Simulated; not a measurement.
Hypothetical P6_3mc GeSe: pressure series

Base system: GeSe (space group P6_3mc, No. 186; a = 4.7103 Å, c = 5.6848 Å; a hypothetical phase, not in the database extracts checked).

Cell and atoms are relaxed at each pressure.

All numbers come from PBEsol (PAW; 420 eV plane waves; no SOC), earlier PAW set.

Notes on the quantities. enthalpy: H = E + PV relative to the base's energy.

```csv
variant,enthalpy,band gap,shortest interatomic distance,density
base,–,0.54 eV,2.604 Å,4.61 g/cm³
pressure −2 GPa,-0.35 eV/atom,0.86 eV,2.591 Å,4.34 g/cm³
pressure −1 GPa,-0.17 eV/atom,0.70 eV,2.597 Å,4.48 g/cm³
pressure 0.9 GPa,+0.15 eV/atom,0.41 eV,2.611 Å,4.71 g/cm³
pressure 2.1 GPa,+0.35 eV/atom,0.25 eV,2.621 Å,4.84 g/cm³
pressure 4.5 GPa,+0.73 eV/atom,zero,2.645 Å,5.06 g/cm³
pressure 9 GPa,+1.41 eV/atom,zero,2.588 Å,5.40 g/cm³
pressure 15 GPa,+2.25 eV/atom,zero,2.526 Å,5.80 g/cm³
pressure 22.5 GPa,+3.23 eV/atom,zero,2.462 Å,6.25 g/cm³
pressure 30 GPa,+4.14 eV/atom,zero,2.414 Å,6.65 g/cm³
```

The mesh was chosen for an insulator and is coarse for the gapless case. Load acts through the strain it causes; cell and atoms are relaxed under it. No phonon test of stability was made. Competing high-pressure phases were not computed. All final runs are without spin polarisation. Along this pressure series the buckled Ge–Se layers flatten steadily; they are still slightly buckled at 4.5 GPa and flat from 9 GPa on, where the space group is P6_3/mmc (No. 194). A zero or small gap of GeSe under pressure 2.1 GPa, GeSe under pressure 4.5 GPa and GeSe under pressure 9 GPa can be the functional's error rather than a property of the material.
